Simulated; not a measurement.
Surface energy of faces of fcc Ni, ferromagnetic in PBE and in RPBE, in the program (plane waves, PAW). Symmetric slabs relaxed with PBE from ideal cuts in 1x1 cells (the lowest computed cut and spin start of each face; real faces may reconstruct in larger cells); RPBE values are single points on them, with the bulk at the same level. No spin-orbit coupling, no U.

```
face   PBE (J/m²)  RPBE (J/m²)
-----  ----------  -----------
(100)        2.26         2.01
(110)        2.32            ?
(111)        1.95         1.71
(210)        2.43         2.16
(211)        2.26         2.00
(221)        2.19         1.93
(331)        2.25         1.99
```

Fit a straight line y = a·x + b by least squares to the 6 complete rows (x: PBE (J/m²); y: RPBE (J/m²)).

the means are x̄ = 2.2233 and ȳ = 1.9667; Σ(x − x̄)² = 0.12193 and Σ(x − x̄)(y − ȳ) = 0.11477, so a = 0.941 and b = ȳ − a·x̄ = -0.126. The largest residual is 0.009.

What does the line predict for the withheld row, (110), and what did the calculation give?

the line gives 2.06; the calculation gave 2.06, a miss of 0.00, of the size of the fitted rows' scatter and rounding.

The program is a quantum-chemistry and plane-wave code.
